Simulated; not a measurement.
## A computed series for YN: response to strain

Take YN in the rock salt structure (space group Fm-3m, No. 225; a = 4.8957 Å) as the base. Axes: x, y, z lie along the cube axes.

Strains are applied to the cell and any free atomic positions relax; under biaxial strain the out-of-plane vector relaxes too.

The values are results of r2SCAN (PAW, no spin-orbit coupling), not measurements.

Candidates:
(a) biaxial strain +1.00 %, plane normal [001], relaxed out of plane
(b) biaxial strain +2.00 %, plane normal [001], relaxed out of plane
(c) biaxial strain +0.50 %, plane normal [001], relaxed out of plane

Question: Order them by out-of-plane strain, lowest first.

Answer: (b) biaxial strain +2.00 %, plane normal [001], relaxed out of plane (-0.99 %), (a) biaxial strain +1.00 %, plane normal [001], relaxed out of plane (-0.51 %), (c) biaxial strain +0.50 %, plane normal [001], relaxed out of plane (-0.26 %)

Whether these cells are dynamically stable was not tested.
